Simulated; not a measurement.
# CdI2: strain along the normal

CdI2 (1T layered, P-3m1, 35.443 Å³/atom at rest, c along z) under an equal strain ε in the (0001) plane with the normal axis free, as in a coherent film. PBE-D3(BJ) in a plane-wave DFT program (PAW, default set), 420 eV, 9×9×5 Γ-centred mesh, Fermi-Dirac smearing 0.05 eV; ions are relaxed within the symmetry of each cell.

Here s stands for strain and y for normal strain.

| strain (%) | normal strain (%) |
|---|---|
| -3.00 | ? |
| -1.50 | 1.19 |
| -1.00 | 0.81 |
| -0.50 | 0.40 |
| 0.00 | 0.00 |
| 0.50 | -0.37 |
| 1.00 | -0.80 |
| 1.50 | -1.22 |

Task: Fit y against s with a straight line, and predict the withheld value at s = -3.00.

Result: Means: s 0, y 0.001. About the means, the sum of products is -5.6100 and the sum of squares of s is 7.0000; the slope is their ratio. Least squares gives y = 0.001 - 0.8014·s. Residuals (row less fit): -0.013, 0.008, -0.002, -0.001, 0.030, 0.000, -0.019; standard error 0.017 (degrees of freedom: 5). The slope, -0.80 ± 0.01, is the elastic response of the normal axis, −2C13/C33. At the withheld row, y = 0.001 - 0.8014 × (-3.0) = 2.405%. The calculation gives 2.32%, 0.085% below the prediction (2.4 % of the range of y with the withheld value included). The row lies outside the fitted rows, so this is an extrapolation. From the scatter of the fitted rows alone, a prediction at this place has a standard error of 0.027%, so the miss is 3.1 times that.

Rows are the converged runs of the series near zero and its far end; series whose fitted rows scatter by over a few per cent of the range, as at a crossing or softening among them, aren't shown in this form. Most that stay on the fit to the last digits aren't either.
